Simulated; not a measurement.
# LiCl, response to strain

The parent structure is LiCl in the rock salt structure (space group Fm-3m, No. 225; a = 5.1504 Å). Axes: x, y, z lie along the cube axes.

Strains are applied to the cell and any free atomic positions relax; under biaxial strain the out-of-plane vector relaxes too.

Computed with DFT with PBE, PAW potentials and a 420 eV plane-wave cutoff, scalar-relativistic without spin-orbit coupling.

Notes on the quantities. energy relative to the base: free energy F.

| biaxial strain, plane normal [111], relaxed out of plane (%) | energy relative to the base (meV/atom) |
|---|---|
| -2.5 | 5.2 |
| -2.08 | 3.6 |
| -1.67 | 2.3 |
| -1.25 | ? |
| -0.83 | 0.5 |
| -0.42 | 0.1 |
| 0 | 0.0 |

### Question
Fit ΔE = Aε² + Bε³ (ε in %) to the rows shown and predict the withheld row.

### Answer
Least squares on the printed values gives A = 0.789 and B = -0.018 meV/atom (largest residual 0.1 meV/atom); this predicts 1.3 meV/atom, and the run gives 1.3 meV/atom, in agreement.

No phonon test of stability was made.
